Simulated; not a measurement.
Base system: SnS2 in the CdI2 type structure (space group P-3m1, No. 164; layered, stacked along the Cartesian z axis).

```yaml
crystal:
  lattice:
    - [3.66945, 0.00000, 0.00000]
    - [-1.83473, 3.17784, 0.00000]
    - [0.00000, 0.00000, 5.80763]
  atoms:
    - { symbol: Sn, position: [0.00000, 0.00000, 0.00000] }
    - { symbol: S, position: [0.33333, 0.66667, 0.25455] }
    - { symbol: S, position: [0.66667, 0.33333, 0.74545] }
```

Calculations: plane-wave PAW DFT at the PBE-D3(BJ) level (unnamed code 420 eV), no SOC, earlier PAW set.

Each stacking is fully relaxed; shifts [u, v] are in units of the layer's in-plane vectors (at 120° in hexagonal layers), while a₁ is the first lattice vector above and a₂ the second one reversed, so that they stand at 60°. The next layer is the one above, along +z.

One change was made to it. Results:

```tsv
quantity	base	after
density	4.48 g/cm³	4.41 g/cm³
band gap	1.27 eV	0.94 eV
gap character (in this cell's own zone, which can be folded)	–	indirect, Γ–S₀ (40 % along) → F
```

### Question
Name the change that was made.
A) one layer a cell, next layer shifted by 2(a₁+a₂)/3, start R-3m
B) one layer a cell, next layer shifted by (a₁+a₂)/3, start R-3m
C) two layers a cell, second turned by 180° and shifted by [0, 0], start P6_3/mmc

### Answer
B, one layer a cell, next layer shifted by (a₁+a₂)/3, start R-3m. For comparison, the band gap in the other runs: one layer a cell, next layer shifted by 2(a₁+a₂)/3, start R-3m gives 1.40 eV; two layers a cell, second turned by 180° and shifted by [0, 0], start P6_3/mmc gives 1.30 eV.

Stability against distortions was not tested. Labels are those of the standard path for the cell's own space group.
